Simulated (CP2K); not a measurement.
Input and output of a self-consistent single point for a sheet of SnS2 (3 atoms in the cell) (CP2K).

Method: PBEsol, GPW, DZVP-MOLOPT-PBE-GTH basis, GTH-PBE potentials (POTENTIAL_UZH) (CP2K 2026.2).

```
CELL_PARAMETERS angstrom
      3.61142     0.00000     0.00000
     -1.80571     3.12758     0.00000
      0.00000     0.00000    16.93630
ATOMIC_POSITIONS crystal
  Sn 0.00798 0.01307 0.50103
  S  0.33630 0.66484 0.58658
  S  0.65573 0.32210 0.41239
```

Reference input (self-consistent single point, DFT PBE, GPW, DZVP-MOLOPT-PBE-GTH basis, GTH-PBE potentials (POTENTIAL_UZH)): CUTOFF = 500 Ry; REL_CUTOFF = 50 Ry; SMEAR/METHOD = FERMI_DIRAC; ELECTRONIC_TEMPERATURE = 1578.21 K; KPOINTS/SCHEME = MONKHORST-PACK 9 9 1; XC_FUNCTIONAL = PBE; Sn/BASIS_SET = DZVP-MOLOPT-PBE-GTH-q14; Sn/POTENTIAL = GTH-PBE-q14; S/BASIS_SET = DZVP-MOLOPT-PBE-GTH-q6; S/POTENTIAL = GTH-PBE-q6; METHOD = GPW; EPS_DEFAULT = 1e-10. This run's input differs from it in these lines:

```diff
@@ -43,3 +43,6 @@
     &XC
-      &XC_FUNCTIONAL PBE
+      &XC_FUNCTIONAL
+        &PBE
+          PARAMETRIZATION PBESOL
+        &END PBE
       &END XC_FUNCTIONAL
```

Log, with long lists cut:

```
 SCF WAVEFUNCTION OPTIMIZATION

  Step     Update method      Time    Convergence         Total energy    Change
     1 NoMix/Diag. 0.30E+00      -     1.14260476       -88.0643531405 -8.81E+01
     2 Broy./Diag. 0.30E+00      -     0.06012767       -87.7050859364  3.59E-01
     3 Broy./Diag. 0.30E+00      -     0.20622285       -87.8485018047 -1.43E-01
     4 Broy./Diag. 0.30E+00      -     0.00476264       -87.9482586327 -9.98E-02
     5 Broy./Diag. 0.30E+00      -     0.01108001       -87.9075993700  4.07E-02
     6 Broy./Diag. 0.30E+00      -     0.00087998       -87.8809244747  2.67E-02
   [... 19 lines left out ...]
    26 Broy./Diag. 0.30E+00      -     0.00000025       -87.8601880878 -1.80E-06
    27 Broy./Diag. 0.30E+00      -     0.00000026       -87.8601879081  1.80E-07
    28 Broy./Diag. 0.30E+00      -     0.00000026       -87.8601876555  2.53E-07
    29 Broy./Diag. 0.30E+00      -     0.00000007       -87.8601877114 -5.59E-08
  *** SCF run converged in    29 steps ***

  Overlap energy of the core charge distribution:               0.00000000005332
  Self energy of the core charge distribution:               -155.70182464962085
  Core Hamiltonian energy:                                     42.70030633591763
  Hartree energy:                                              37.76774816681057
  Exchange-correlation energy:                                -12.62632209478037
  Electronic entropic energy:                                  -0.00009546981978
  Fermi energy:                                                -0.07581940900637

  Total energy:                                               -87.86018771140127
  Total energy (extrapolated to T->0):                        -87.86013997649137

   [... lines left out ...]

 STRESS| Analytical stress tensor [bar]
 STRESS|                        x                   y                   z
 STRESS|      x        1.23916138164E+04   3.36305289380E+02  -2.06423879866E+03
 STRESS|      y        3.36305289380E+02   1.29962022333E+04  -8.26716967572E+02
 STRESS|      z       -2.06423879866E+03  -8.26716967572E+02   1.02653988427E+04
 STRESS| 1/3 Trace                                             1.18844049641E+04
```

The run converged in 29 iterations. Against the reference run the largest force goes from 0.892 to 0.700 eV/Å and the gap on the mesh goes from 1.460 to 1.380 eV.

The starting cell was generated: these elements placed on a structure prototype, without a prior relaxation; it need not be a known phase or ordering of this composition. Its atoms were displaced at random. Values carry the incompleteness of an atom-centred basis. The potentials were made for another functional than the one used.

Cost on one core of a shared machine: roughly 30 s.
